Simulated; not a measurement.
The reference is Pd in the fcc (Cu type) structure (space group Fm-3m, No. 225).

```xyz
1
Lattice="0.0000 1.9714 1.9714 1.9714 0.0000 1.9714 1.9714 1.9714 0.0000" Properties=species:S:1:pos:R:3 pbc="T T T"
Pd     0.0000     0.0000     0.0000
```

Cartesian axes are those of the cell as printed.

Method: PBE, no spin-orbit coupling.

For the base:

```
Item                            Result
-----------------------------  -------
Pressure                       0.0 GPa
Shortest interatomic distance  2.788 Å
Band gap                          zero
```

The change: the cell is compressed by 3.00 % along x with no lateral relaxation; the atoms relax in the strained cell.

### Question
Estimate the effect on the pressure.

### Answer
The pressure (mean of the normal stresses, compression positive) goes from zero to 5.6 GPa.

### Question
What happens to the energy relative to the base?

### Answer
The energy goes up by 9.1 meV/atom.

### Question
Predict the new shortest interatomic distance.

### Answer
The shortest interatomic distance decreases by 0.042 Å (2.788 Å → 2.746 Å).

### Question
What does the calculation give for the band gap after the change?

### Answer
The band gap stays zero.

Without a gap, meshes like the base's 20×20×20 leave anisotropic stresses uncertain by several tenths of a GPa, and small strain energies with them. No phonon test of stability was made. The final runs are not spin-polarised.
